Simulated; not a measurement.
## SrCl2 under a change: uniaxial strain ε_zz = +2.00 %

Consider SrCl2 in the fluorite structure (space group Fm-3m, No. 225; a = 7.0410 Å). Axes: x, y, z lie along the cube axes.

It is then changed as follows: the cell is stretched by 2.00 % along z with no lateral relaxation; the atoms relax in the strained cell.

Method: PBE (PAW, no spin-orbit coupling). Settings: 8×8×8 k-points, 0.05 eV Fermi–Dirac smearing.

| quantity | base | changed | shift |
|---|---|---|---|
| space group | Fm-3m (No. 225) | I4/mmm (No. 139) | – |
| shortest interatomic distance | 3.049 Å | 3.069 Å | +0.020 Å |
| energy relative to the base (free energy F) | 0 meV/atom | +2.3 meV/atom | +2.3 meV/atom |
| band gap | 5.24 eV | 5.11 eV | -0.13 eV |
| gap character | – | indirect, X → Γ | – |
| smallest direct gap | 5.52 eV | 5.42 eV | -0.10 eV |
| electron mass | 0.38 mₑ (at Γ) | 0.36 mₑ along z, 0.41 mₑ across (at Γ) | – |
| valley order (the lowest conduction-band minima on the path, energy above the VBM, named in the base's zone) | – | Γ 5.11 eV; X along [100] 5.48 eV; X along [001] 5.48 eV | – |
| stress (xx, yy, zz, yz, xz, xy; compression positive) | – | (-0.31, -0.31, -1.27, 0.00, 0.00, 0.00) GPa | – |

Final structure:

```yaml
crystal:
  lattice:
    - [0.00000, 3.52050, 3.59091]
    - [3.52050, 0.00000, 3.59091]
    - [3.52050, 3.52050, 0.00000]
  atoms:
    - { symbol: Sr, position: [0.00000, 0.00000, 0.00000] }
    - { symbol: Cl, position: [0.25000, 0.25000, 0.25000] }
    - { symbol: Cl, position: [0.75000, 0.75000, 0.75000] }
```

Effective masses come from finite differences of ±0.01 Å⁻¹. Stability against distortions was not tested. Labels are those of the standard path for the cell's own space group.
